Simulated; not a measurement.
Phonon-limited resistivity of Zr2Ga (I4/mcm) against temperature in μΩ·cm, PBEsol, DFPT electron-phonon coupling, linearised Boltzmann equation, harmonic crystal at a fixed cell. x, y and z are the axes of this cell:
```
GaZr2
1.0
   -3.31146     3.31146     2.69573
    3.31146    -3.31146     2.69573
    3.31146     3.31146    -2.69573
Zr Ga
4 2
Direct
  0.65324   0.15324   0.80647
  0.34676   0.84676   0.19353
  0.15324   0.34676   0.50000
  0.84676   0.65324   0.50000
  0.25000   0.25000   0.00000
  0.75000   0.75000   0.00000
```

| T | ρ (x, y) | ρ (z) |
|---|---|---|
| 50 K | 2.6 | 1.40 |
| 77 K | 7.3 | 4.1 |
| 100 K | 11.8 | 6.7 |
| 150 K | 21 | … |
| 200 K | … | 17.4 |
| 250 K | 39 | 22 |
| 273 K | 42 | 25 |
| 300 K | 47 | 27 |

Problem. What belongs in the gaps?

Solution. 
- 150 K, ρ (z): 12.2
- 200 K, ρ (x, y): 30

A metal at this level (no band gap). Only scattering by harmonic phonons is included (no impurities, grain boundaries, electron-electron scattering or thermal expansion). Spin-orbit coupling is left out. Halving the electron mesh (20x20x20) moves the resistivity by up to 13 %. Smearing 0.20 eV; phonons on a 4x4x4 q mesh, which this run doesn't test and which matters most at low temperature.

Formula and space group known from diffraction (Crystallography Open Database), not checked to be the room-temperature form: Zr2Ga (I4/mcm).
